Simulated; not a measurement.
Start from Yb in the fcc (Cu type) structure (space group Fm-3m, No. 225; a = 5.067 Å).

Computed with PBEsol (PAW; 420 eV plane waves; scalar-relativistic without spin-orbit coupling), earlier PAW set.

Before the change:

| Item | Value |
|---|---|
| Lattice parameter a | 5.067 Å |

Modification: a hydrostatic pressure of 30 GPa.

Question: How does this affect the lattice parameter a?

Answer: The lattice parameter a falls by 0.845 Å (5.067 Å → 4.222 Å).

The state of the 4f shell was not checked for lower solutions. Load acts through the strain it causes; cell and atoms are relaxed under it. No phonon test of stability was made. Competing high-pressure phases were not computed. Starting moments died away, wholly or in part, for the base; another magnetic solution may exist. The final runs are not spin-polarised.
